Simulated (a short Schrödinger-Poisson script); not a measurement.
Stack: MOS inversion layer, ZrO2 on p-type Si(100), at 300 K.

```csv
layer,material,thickness (nm),Na (cm⁻³)
1,ZrO2,4,-
2,Si,200,4.6e18
```

Constants are typed, rounded textbook-type inputs, not results; the design itself was drawn at random and stands for no fabricated device. ZrO2: permittivity 25, conduction-band edge (eV) 1.45, gap (eV) 5.7, electron mass (mₑ) 0.3. Si: permittivity 11.7, conduction-band edge (eV) 0, gap (eV) 1.124, Nv at 300 K (cm⁻³) 3.1e19.

Channel valleys (confinement mass, in-plane density-of-states mass, number): Δ2 0.916, 0.19, 2; Δ4 0.19, 0.417, 4. At the gate the conduction-band edge of layer 1 lies 1.5 eV − eVg above the Fermi level of the channel; the field vanishes at the back. Gaps are held at their typed values at every temperature. Mesh 0.03 nm at interfaces.

Solved with a short Schrödinger-Poisson script written for these runs: 1D Poisson equation in equilibrium, electrons quantum, Hartree (BenDaniel-Duke, 12 states a valley, the channel's in-plane mass for all, wave functions ending at the dielectric), parabolic valleys, classical holes, full ionisation, no traps, pinning or gate leakage.

The same stack at other levels of the model or other numerical settings:

```
run                                          sheet density of all electrons at Vg = 0.95 V (cm⁻²)  sheet density of all electrons at Vg = 0.35 V (cm⁻²)  capacitance at Vg = 0.95 V (μF/cm²)  centroid of the channel electrons at Vg = 0.95 V (nm)  rough cost against the base
-------------------------------------------  ----------------------------------------------------  ----------------------------------------------------  -----------------------------------  -----------------------------------------------------  ---------------------------
base                                                                                      9.54e12                                               2.29e10                                 3.48                                                   0.98                      about 1
electrons treated as classical, Boltzmann                                                 1.89e13                                               1.42e12                                 5.11                                                   0.15                         0.04
electrons treated as classical, Fermi-Dirac                                               1.56e13                                               1.23e12                                 4.29                                                   0.33                          0.2
mesh six times as coarse                                                                  9.57e12                                               2.34e10                                 3.49                                                   0.98                          0.2
one subband a valley                                                                      9.53e12                                               2.29e10                                 3.48                                                   0.98                          0.5
```

The classical rows ignore confinement, and Boltzmann statistics overrate the density once the band edge passes the Fermi level.
